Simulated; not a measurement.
Consider Ca vacancy in CaCl2 (Pnnm), charge state -2. Computed with PBE, PAW (plane waves to 420 eV).

Cell of 72 host sites held at the relaxed PBE lattice; the Γ point alone; Fermi-Dirac width 0.01 eV, spin-restricted; finite-size errors left in. Energies are static. The charge state is imposed; whether it is stable for some Fermi level was not computed. Forms of the defect that were not tried may lie lower.

Barriers: single points on a 2×2×2 k-point mesh shifted by half a step at the bands' geometries.

The step: a nearby Ca atom hops onto the vacant site; the atom moves 4.90 Å along (-0.49, -0.49, 0.49) of the unit cell; the moving atom starts with neighbours Cl at 2.61, 2 Cl at 2.78, 2 Cl at 2.79, Cl at 2.82 Å and ends with Cl at 2.63, Cl at 2.76, 3 Cl at 2.79, Cl at 2.83 Å.

Question: Predict the migration barrier of this step from PBE, PAW.

Answer: 0.98 eV, the same both ways. At the saddle the moving atom has neighbours Cl at 2.52, Cl at 2.65, Cl at 2.83, Cl at 2.98 Å. The program found a first-order saddle point.
